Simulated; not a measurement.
LaAlO3 under load (space group Pm-3m), PBEsol with spin-orbit coupling, rigid bands run with an electronic-structure code. Condition of this run: hydrostatic pressure 5 GPa (the target of the relaxation). Band gap 3.48 eV, N_c = 1.99e19 cm⁻³ and N_v = 5.34e20 cm⁻³ at 300 K, conductivity masses of 0.551 mₑ (electrons) and 1.57 mₑ (holes). Take k_BT = 0.02585 eV.

Task: Find the intrinsic carrier density and the intrinsic Fermi level.

Result: n_i = √(N_c N_v) exp(−E_g/2k_BT) = 1.03e20 × exp(−67.31) = 6.1e-10 cm⁻³. The level lies (k_BT/2) ln(N_v/N_c) = 43 meV from mid-gap (positive towards the conduction band). Each 0.1 eV added to the gap lowers n_i by a factor of 6.9.

Task: What thermal injection velocity √(2k_BT/πm) limits a ballistic channel?

Result: 7.25e6 cm/s for electrons and 4.29e6 cm/s for holes, a ratio of √(m_h/m_e) = 1.69, for dilute carriers.

Task: A film of it is 2 nm thick. Estimate the confinement energies in an infinite well.

Result: ħ²π²/(2m t²) = 0.376 eV·nm²/(m/mₑ × t²) gives 171 meV for electrons and 59.9 meV for holes, so the gap would widen to about 3.71 eV. Finite barriers and nonparabolic bands lower this, and with several valleys or bands the heaviest mass along the normal sets the lowest level, not this average.

Rigid bands with the computed gap; masses take one relaxation time for all states.

LaAlO3 under load (space group Pm-3m): a high-temperature phase held by its symmetry.
